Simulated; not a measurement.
Input for Pt-slab alone, frozen as in the stack:

Input:
```yaml
crystal:
  lattice:
    - [7.526456982, 0.0, 0.0]
    - [-3.763228491, 6.518102947, 0.0]
    - [0.0, 0.0, 27.907]
  atoms:
    - { symbol: Pt, position: [0.238198113, 0.047533258, 0.436631162] }
    - { symbol: Pt, position: [0.381122352, 0.476564469, 0.436821622] }
    - { symbol: Pt, position: [0.523435531, 0.904557883, 0.436821622] }
    - { symbol: Pt, position: [0.666666667, 0.333333333, 0.437128328] }
    - { symbol: Pt, position: [0.809335145, 0.761801887, 0.436631162] }
    - { symbol: Pt, position: [0.952466742, 0.190664855, 0.436631162] }
    - { symbol: Pt, position: [0.095442117, 0.618877648, 0.436821622] }
    - { symbol: Pt, position: [0.428322576, 0.285662669, 0.516790916] }
    - { symbol: Pt, position: [0.571748938, 0.714153629, 0.51669482] }
    - { symbol: Pt, position: [0.714337331, 0.142659907, 0.516790916] }
    - { symbol: Pt, position: [0.857340093, 0.571677424, 0.516790916] }
    - { symbol: Pt, position: [0.0, 0.0, 0.516694358] }
    - { symbol: Pt, position: [0.142404691, 0.428251062, 0.51669482] }
    - { symbol: Pt, position: [0.285846371, 0.857595309, 0.51669482] }
    - { symbol: Pt, position: [0.4761905, 0.0952381, 0.594652719] }
    - { symbol: Pt, position: [0.6190476, 0.5238095, 0.594652719] }
    - { symbol: Pt, position: [0.7619048, 0.952381, 0.594615194] }
    - { symbol: Pt, position: [0.9047619, 0.3809524, 0.594652719] }
    - { symbol: Pt, position: [0.047619, 0.8095238, 0.594615194] }
    - { symbol: Pt, position: [0.1904762, 0.2380952, 0.594615194] }
    - { symbol: Pt, position: [0.333333333, 0.666666667, 0.594475443] }
    - { symbol: Pt, position: [0.2380952, 0.047619, 0.674518636] }
    - { symbol: Pt, position: [0.3809524, 0.4761905, 0.674487436] }
    - { symbol: Pt, position: [0.5238095, 0.9047619, 0.674487436] }
    - { symbol: Pt, position: [0.666666667, 0.333333333, 0.674521963] }
    - { symbol: Pt, position: [0.8095238, 0.7619048, 0.674518636] }
    - { symbol: Pt, position: [0.952381, 0.1904762, 0.674518636] }
    - { symbol: Pt, position: [0.0952381, 0.6190476, 0.674487436] }
  symmetry: { detect: true }
basis:
  ecutwfc: 420
  ecutrho_ratio: 4
  xc_grid: 2
kpoints:
  mp_grid: { grid: [5, 5, 1] }
hamiltonian:
  xc: pbe
  dispersion: d3bj
  pseudopotentials: { kind: paw }
scf:
  n_extra_bands: 61
  occupations: { method: fermi_dirac, width: 0.05 }
output:
  forces: true
  eigenvalues: true
efield:
  axis: 3
  dipole_correction: true
```

Level of theory: PBE+D3(BJ) (plane waves to 420 eV, PAW). No spin–orbit coupling. Its k-point mesh 5×5×1, Fermi–Dirac width 0.05 eV. A dipole correction is on.

**Question.** Write the closing report of this run, without the band table and long remarks, to eight decimals at most.

**Answer.** 
```
SCF converged after 10 iterations
Free energy (F): -350650.462060 eV
Harris-Foulkes:  -350650.462059 eV  (|F-HF|=4.13e-8)
Internal energy: -350649.980494 eV  (E = F + TS)
E sigma→0 (E₀):  -350650.221277 eV
Entropy (-TS):   -0.481566 eV (-17.199 meV/atom)
Fermi energy:    3.274402 eV
Dipole field:    D = 0.000007 V/Å  (p = 0.000053 e·Å, saw-weighted, corrected)
Work function:   Φ+ = 5.6347 eV   Φ− = 5.6349 eV
Levels:          The Fermi level and band energies are counted from a zero that moves with the ramp; work functions are not
--- Per-component energies (eV) ---
  E_band       = -13515.688089
  E_kinetic    = 17812.510864
  E_local      = -1080182.756130  (includes V_loc(G=0)·N_el)
  E_nonlocal   = 5603.856407
  E_hartree    = 529886.614883
  E_xc         = -7304.583448
  E_vxc        = -8444.211857  (∫ρ·V_xc dr)
  E_paw        = -264712.140467  (= ΣΔE_a)
  E_vpaw       = -8078.276497  (= ΣTr[D̂ρ^β])
  E_aug_tail   = 0.005766  (compensation charges beyond the density's cutoff)
  E_efield     = 0.000000  (sawtooth field / dipole correction)
  E_vefield    = -0.000008  (∫n·V_field dr)
  E_ewald      = 448262.134686
  E_disp       = -15.623054  (pairwise vdW)
  E_smearing   = -0.481566  (= −TS)
  E_closure    = 0.000000  (closes the sum)
  Σ components = -350650.462060   (vs F -350650.462060, Δ=0.00e0)
--- Forces (eV/Å), atoms counted from 1 ---
  atom   1  Pt    -0.01980631     0.00471100     0.03323416
  atom   2  Pt     0.00103836    -0.02036873    -0.00223792
  atom   3  Pt     0.01712066     0.01108362    -0.00223792
  atom   4  Pt     0.00000000    0.00000000    -0.04288671
  atom   5  Pt     0.01398300     0.01479727     0.03323416
  atom   6  Pt     0.00582331    -0.01950826     0.03323416
  atom   7  Pt    -0.01815902     0.00928512    -0.00223792
  atom   8  Pt    -0.00210832    -0.00115450    -0.03200132
  atom   9  Pt    -0.01581505     0.00438633    -0.01682545
  atom  10  Pt     0.00205398    -0.00124861    -0.03200132
  atom  11  Pt     0.00005434     0.00240311    -0.03200132
  atom  12  Pt     0.00000000     0.00000000    -0.04208647
  atom  13  Pt     0.01170620     0.01150307    -0.01682545
  atom  14  Pt     0.00410885    -0.01588940    -0.01682545
  atom  15  Pt    -0.00125669     0.00081329     0.01221767
  atom  16  Pt     0.00133267     0.00068168     0.01221767
  atom  17  Pt     0.00394701    -0.00644388     0.01424612
  atom  18  Pt    -0.00007598    -0.00149497     0.01221767
  atom  19  Pt     0.00360706     0.00664015     0.01424612
  atom  20  Pt    -0.00755407    -0.00019627     0.01424612
  atom  21  Pt    0.00000000    0.00000000     0.03801699
  atom  22  Pt    -0.00277203    -0.00293552     0.00258680
  atom  23  Pt    -0.00735631     0.00552501     0.00270056
  atom  24  Pt    -0.00110664    -0.00913325     0.00270056
  atom  25  Pt    0.00000000     0.00000000     0.00521587
  atom  26  Pt    -0.00115622     0.00386841     0.00258680
  atom  27  Pt     0.00392825    -0.00093289     0.00258680
  atom  28  Pt     0.00846295     0.00360825     0.00270056
  max |Σ_I F_I| component: 2.15e-5 eV/Å
```

Cost: around 5 core-minutes (rough).
